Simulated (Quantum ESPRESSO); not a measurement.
Input and output of a self-consistent single point for InN (P6_3mc, 8 atoms in the cell) (Quantum ESPRESSO).

Method: PBEsol, GBRV 1.5 ultrasoft (PBESOL) pseudopotentials (plane waves; Quantum ESPRESSO).

```
InN
1.0
    3.40062     0.00000     0.00000
   -1.70031     2.94502     0.00000
    0.00000     0.00000    11.13276
In N
4 4
Direct
  0.00000   0.00000   0.00000
  0.00000   0.00000   0.50000
  0.66667   0.33333   0.75018
  0.33333   0.66667   0.25018
  0.00000   0.00000   0.81216
  0.00000   0.00000   0.31216
  0.66667   0.33333   0.56329
  0.33333   0.66667   0.06329
```

Reference input (self-consistent single point, DFT, PBE, plane waves, GBRV 1.5 ultrasoft (PBE) pseudopotentials): ecutwfc = 40 Ry; ecutrho = 200 Ry; occupations = smearing; smearing = fermi-dirac; degauss = 0.0073499 Ry; potentials = {In: in_pbe_v1.4.uspp.F.UPF, N: n_pbe_v1.2.uspp.F.UPF}; K_POINTS = automatic 9 9 3 0 0 0; conv_thr = 1e-10 Ry. This run's input differs from it in these lines:

```diff
@@ -24,4 +24,4 @@
 ATOMIC_SPECIES
-In   114.8180  in_pbe_v1.4.uspp.F.UPF
-N     14.0070  n_pbe_v1.2.uspp.F.UPF
+In   114.8180  in_pbesol_v1.4.uspp.F.UPF
+N     14.0070  n_pbesol_v1.2.uspp.F.UPF
 ATOMIC_POSITIONS {angstrom}
```

The program printed (abridged):

```
     Self-consistent Calculation

     iteration #  1     ecut=    40.00 Ry     beta= 0.70

     total energy              =    -608.68313074 Ry
     estimated scf accuracy    <       8.90974623 Ry

     iteration #  2     ecut=    40.00 Ry     beta= 0.70

     total energy              =    -611.70428848 Ry
     estimated scf accuracy    <       6.51869731 Ry

     iteration #  3     ecut=    40.00 Ry     beta= 0.70

     total energy              =    -613.02927482 Ry
     estimated scf accuracy    <       0.19505819 Ry

   [... 7 blocks of this kind left out ...]

     iteration # 11     ecut=    40.00 Ry     beta= 0.70

     total energy              =    -613.06497485 Ry
     estimated scf accuracy    <          3.8E-09 Ry

     iteration # 12     ecut=    40.00 Ry     beta= 0.70
     End of self-consistent calculation

     the Fermi energy is    11.3681 ev

!    total energy              =    -613.06497485 Ry
     estimated scf accuracy    <          5.7E-11 Ry
     smearing contrib. (-TS)   =      -0.00029270 Ry
     internal energy E=F+TS    =    -613.06468215 Ry

     convergence has been achieved in  12 iterations

     Forces acting on atoms (cartesian axes, Ry/au):

     atom    1 type  1   force =     0.00000000    0.00000000    0.00158590
     atom    2 type  1   force =     0.00000000    0.00000000    0.00158590
     atom    3 type  1   force =    -0.00000000    0.00000000   -0.00058438
     atom    4 type  1   force =    -0.00000000    0.00000000   -0.00058438
     atom    5 type  2   force =     0.00000000   -0.00000000    0.00379926
   [... lines left out ...]

     Total force =     0.008982     Total SCF correction =     0.000025

          total   stress  (Ry/bohr**3)                   (kbar)     P=      162.59
   0.00112969   0.00000000   0.00000000          166.18        0.00        0.00
   0.00000000   0.00112969   0.00000000            0.00      166.18        0.00
   0.00000000   0.00000000   0.00105635            0.00        0.00      155.39

   JOB DONE.
```

The run converged in 12 iterations. Against the reference run the pressure goes from 22.22 to 16.26 GPa and the largest force stays at 0.123 eV/Å.

The starting cell was generated: these elements placed on a structure prototype, without a prior relaxation; it need not be a known phase or ordering of this composition. Its lattice was rescaled by a random factor within 2.5 % of one. With a pressure of about 16 GPa the cell is away from its equilibrium volume at this level. The run gives no clean gap (levels at the Fermi energy touch, overlap or are partly filled at this smearing), which alone does not show that the compound is a metal.

Cost on one core of a shared machine: roughly 2 min.
